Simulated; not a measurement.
## Li2Se, response to strain

Start from Li$_{2}$Se in the anti-fluorite structure (space group Fm-3m, No. 225; a = 6.006 Å).

Strains are applied to the cell and any free atomic positions relax.

Level of theory: PBE/PAW, spin-orbit coupling left out.

| isotropic strain (%) | pressure (GPa) |
|---|---|
| -3 | 3.7 |
| -2.5 | 3.0 |
| -1 | ? |
| -0.5 | 0.5 |
| 0 | 0.0 |
| 0.5 | -0.5 |
| 1.5 | -1.4 |
| 2.5 | -2.2 |
| 3 | -2.5 |

Problem. Fit P = P₀ − Bδ + Cδ² with δ = (1 + ε)³ − 1 to the rows shown and predict the withheld row.

Solution. Least squares on the printed values gives P₀ = 0.0 GPa, B = 34.9 GPa, C = 85.9 GPa (largest residual 0.0 GPa); this predicts 1.1 GPa, and the run gives 1.1 GPa, in agreement.

No phonon test of stability was made.
